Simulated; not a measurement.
Convergence study of the k-point mesh for BiTeBr (P3m1, 3 atoms in the cell)

```yaml
crystal:
  lattice:
    - [4.29670, 0.00000, 0.00000]
    - [-2.14835, 3.72105, 0.00000]
    - [0.00000, 0.00000, 6.78735]
  atoms:
    - { symbol: Bi, position: [0.00000, 0.00000, 0.01352] }
    - { symbol: Te, position: [0.33333, 0.66667, 0.26093] }
    - { symbol: Br, position: [0.66667, 0.33333, 0.73292] }
```

Computed with PBEsol, default PAW files made with PBE (plane waves).

Base settings: basis.ecutwfc = 420 eV; kpoints.mp_grid.grid = 7 7 4; hamiltonian.xc = pbesol; hamiltonian.pseudopotentials = {kind: paw} (the program's default PAW files); scf.occupations.method = fermi_dirac; scf.occupations.width = 0.01 eV.

The second cell is the first with its lattice scaled by 0.98.

Only quantities that move along the ladder and can be compared are tabulated.

The count of work is k-points × plane waves × bands × iterations; it is no time. Core times come from one kind of shared machine, to one figure; runs under 30 s give none.

The starting cell comes from a database of computed structures (which also holds hypothetical and non-ambient phases and stackings), without a prior relaxation at this level. Its lattice was rescaled by up to half a per cent. One atom was moved a little off its site on purpose. Spin-orbit coupling is off. The program's pressure includes its estimate of the finite-basis (Pulay) stress.

| kpoints.mp_grid.grid | free energy less the last step's (meV/atom) | energy of the compressed cell less the first (meV/atom) | pressure (GPa) | largest difference of a force vector from the last step's (eV/Å) | gap on the mesh (eV) | count of work / last | core time / last (rough) |
|---|---|---|---|---|---|---|---|
| 2 2 1 | 176.76 | 29.84 | 0.83 | 0.491 | 2.073 | 0.0059 | – |
| 2 2 2 | 186.47 | 32.95 | 1.03 | 0.637 | 1.122 | 0.010 | – |
| 3 3 2 | 18.97 | 13.55 | -0.31 | 0.236 | 1.178 | 0.015 | – |
| 4 4 2 | 7.00 | 12.71 | -0.37 | 0.121 | 1.189 | 0.021 | – |
| 4 4 3 | 4.98 | 12.23 | -0.40 | 0.122 | 1.449 | 0.023 | – |
| 5 5 3 | 1.94 | 12.16 | -0.41 | 0.049 | 1.450 | 0.031 | – |
| 6 6 3 | 0.59 | 12.02 | -0.42 | 0.019 | 1.359 | 0.044 | – |
| 6 6 4 | 0.59 | 12.01 | -0.42 | 0.020 | 1.195 | 0.062 | – |
| 7 7 4 | 0.15 | 11.95 | -0.42 | 0.008 | 1.196 | 0.072 | – |
| 8 8 4 | 0.03 | 11.94 | -0.43 | 0.004 | 1.196 | 0.090 | – |
| 9 9 5 | 0.01 | 11.93 | -0.43 | 0.002 | 1.207 | 0.13 | – |
| 10 10 6 | 0.00 | 11.94 | -0.43 | 0.001 | 1.169 | 0.18 | – |
| 12 12 7 | 0.00 | 11.94 | -0.43 | 0.000 | 1.158 | 0.29 | – |
| 13 13 7 | 0.00 | 11.94 | -0.43 | 0.000 | 1.157 | 0.32 | – |
| 14 14 8 | 0.00 | 11.94 | -0.43 | 0.000 | 1.131 | 0.43 | 0.4 |
| 16 16 9 | 0.00 | 11.94 | -0.43 | 0.000 | 1.147 | 0.60 | 0.6 |
| 17 17 10 | 0.00 | 11.94 | -0.43 | 0.000 | 1.130 | 0.75 | 0.7 |
| 19 19 11 | 0.00 | 11.94 | -0.43 | 0.000 | 1.147 | 1.0 | 1 |

Coarsest kpoints.mp_grid.grid that holds the free energy within 0.5 meV/atom of the last step, with all finer ones: 7 7 4, at 0.072 of the last step's count of work; the step before is off by 0.59 meV/atom.

Coarsest kpoints.mp_grid.grid that holds the forces within 0.005 eV/Å of the last step, with all finer ones: 8 8 4, at 0.090 of the last step's count of work; the step before is off by 0.008 eV/Å.

The energy difference between the two cells stays within 1 meV/atom of the last step's from 4 4 2 on, the total only from 6 6 3 on: much of the error is common to both cells and cancels.

The gap on the mesh jumps up and down from mesh to mesh; it is no smooth measure of convergence.

Keys are those of the program.
